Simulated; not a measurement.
CsH (Pm-3m, No. 221, 2 atoms in the cell; start mp-632319; a measured phase of this formula has another space group) was calculated with PBEsol (PAW).

Numerical settings: plane-wave cutoff 500 eV, 10×10×10 k mesh, gaussian smearing 0.02 eV, scalar-relativistic PAW data made under PBE.

Cell (relaxed at this level):

Space group Pm-3m (No. 221); a = b = c = 3.7264 Å, α = β = γ = 90.00°

| atom | site | symmetry | x | y | z |
|---|---|---|---|---|---|
| Cs | 1a | m-3m | 0.0000 | 0.0000 | 0.0000 |
| H | 1b | m-3m | 0.5000 | 0.5000 | 0.5000 |

### Question
What does this level give for the band gap?

### Answer

- band gap: 2.54 eV (on the SCF k mesh)

Note: the relaxation could not lower the start's symmetry, so the cell can be a saddle point above a distorted one.

Spin–orbit coupling is not included.

A start named mp-… is a Materials Project structure, which need not be a measured phase.

The program is a first-principles code.
